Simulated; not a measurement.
Starting structure for OH on the 1x1 (0001) surface of hcp Ru, one in a 1x1 cell, started at the site 'hollow Ru-Ru-Ru over Ru at depth 2.1 Å'.

```xyz
6
Lattice="2.7214 0.0000 0.0000 -1.3607 2.3568 0.0000 0.0000 0.0000 25.5000" Properties=species:S:1:pos:R:3 pbc="T T T"
Ru     1.3607     0.7856     9.5965
Ru     0.0000     1.5712    11.6704
Ru     1.3607     0.7856    13.8296
Ru     0.0000     1.5712    15.9035
O      1.3607     0.7856    17.3835
H      1.9107     0.7856    18.1835
```

Computed with PBE (plane waves to 420 eV, PAW).

Model: 6-atom slab, 6.3 Å thick at the start under the adsorbate (thin: gaps and levels are the slab's own), 12x12x1 mesh, Fermi-Dirac 0.1 eV, dipole correction, 2 atoms held, the rest relaxed; no symmetry held; no spin, no spin-orbit, no U, no dispersion correction. Held atoms (counted from 1): 1, 2.

Which atoms move most when this structure relaxes, how far, and what energy is gained?

the energy falls by 0.70 eV. At the end it is bonded to 2 Ru. In PBE this state lies 0.10 eV over the lowest of the starts that converged ('top Ru'). Moves over a fifth of the largest (Å, atoms counted from 1):

```tsv
atom	Δx	Δy	Δz
H6	0.95	-0.86	-0.16
O5	0.73	-0.42	0.21
```

Path of the relaxation:

```tsv
step	E − E_final (eV)	largest force component (eV/Å)
1	0.695	1.160
2	0.554	0.703
4	0.315	1.333
5	0.184	1.146
6	0.087	0.762
7	0.026	0.375
9	0.000	0.011
10	0.000	0.012
```
